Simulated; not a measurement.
**ZnInGaO4: pressure 0.9 GPa**

Take ZnInGaO$_{4}$ (space group R3m, No. 160; a = 3.356 Å, c = 26.111 Å (hexagonal axes)) as the base. This is an ordered model with Ga and Zn in separate layers; in the real crystal they share one site at random.

One thing is altered: a hydrostatic pressure of 0.9 GPa.

Computed with PBE (PAW, scalar-relativistic without spin-orbit coupling). Settings: 11×11×11 k-points, 0.05 eV Fermi–Dirac smearing.

The density rises by 0.04 g/cm³ to 6.18 g/cm³ and the lattice parameter a shrinks by 0.006 Å, from 3.356 Å to 3.350 Å. The c/a ratio is nearly the same (7.780 → 7.779) and the shortest interatomic distance falls by 0.004 Å, from 1.938 Å to 1.934 Å. The enthalpy H = E + PV relative to the base's energy amounts to +0.07 eV/atom and the band gap grows by 0.023 eV (1.11 eV → 1.14 eV). The gap character stays direct at Γ and the electron mass remains 0.17 mₑ along c, 0.19 mₑ across (at Γ). The valence-band top at Γ (three highest levels, from the VBM) becomes 0.00, 0.00, -0.49 eV (base: 0.00, 0.00, -0.48 eV).

Final structure:

```yaml
crystal:
  lattice:
    - [1.67489, 0.96700, 8.68626]
    - [-1.67489, 0.96700, 8.68626]
    - [0.00000, -1.93399, 8.68626]
  atoms:
    - { symbol: In, position: [0.99694, 0.99694, 0.99694] }
    - { symbol: Ga, position: [0.21293, 0.21293, 0.21293] }
    - { symbol: Zn, position: [0.78120, 0.78120, 0.78120] }
    - { symbol: O, position: [0.13644, 0.13644, 0.13644] }
    - { symbol: O, position: [0.87897, 0.87897, 0.87897] }
    - { symbol: O, position: [0.28876, 0.28876, 0.28876] }
    - { symbol: O, position: [0.70477, 0.70477, 0.70477] }
```

Load acts through the strain it causes; cell and atoms are relaxed under it. Effective masses come from finite differences of ±0.01 Å⁻¹. Whether these cells are dynamically stable was not tested.
